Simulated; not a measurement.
# LiNbO3: point defects

The reference is a 10-atom supercell of LiNbO3 (space group R3c, No. 161) at its relaxed geometry.

```
LiNbO3
1.0
    5.13748     0.00000     0.00000
   -2.56874     4.44919     0.00000
    0.00000    -2.96613     4.62825
Li Nb O
2 2 6
Direct
  0.70218   0.40435   0.10653
  0.20218   0.40435   0.60653
  0.98418   0.96835   0.95253
  0.48418   0.96835   0.45253
  0.62231   0.49867   0.76336
  0.87636   0.14105   0.76336
  0.26469   0.88700   0.76336
  0.76469   0.14105   0.26336
  0.37636   0.49867   0.26336
  0.12231   0.88700   0.26336
```

One neutral defect a cell, atoms relaxed at fixed cell. The H interstitial settled on the threefold axis without forming an O–H bond; hydrogen in real LiNbO3 is bound to oxygen as hydroxyl, so its row describes another, probably higher-lying site.

Computed with r2SCAN, spin-orbit coupling left out.

| change | largest displacement of a host atom from its site in the perfect cell | pressure |
|---|---|---|
| perfect supercell | – | 0.0 GPa |
| Cu on a Nb site | 0.12 Å | -7.2 GPa |
| Nb on a Li site (antisite) | 0.17 Å | [?] |
| H interstitial (started 1.74 Å from the nearest host atom) | [?] | 1.7 GPa |

Problem. What belongs in the blanks?

Solution. 
- Nb on a Li site (antisite), pressure: 9.5 GPa
- H interstitial (started 1.74 Å from the nearest host atom), largest displacement of a host atom from its site in the perfect cell: 0.10 Å

The cell is small, so the values are those of an ordered compound at a high defect concentration; dilute-limit values will differ. With Cu on a Nb site, Cu keeps a moment of about 0.6 μB, which opposite moments elsewhere in the cell cancel; another magnetic solution may exist. No Hubbard U is applied and the magnetic state is the run's own (Li2NbCuO6 without a net moment); small cells can't hold the antiferromagnetic order that many such compounds have, so gaps and moments can be off.
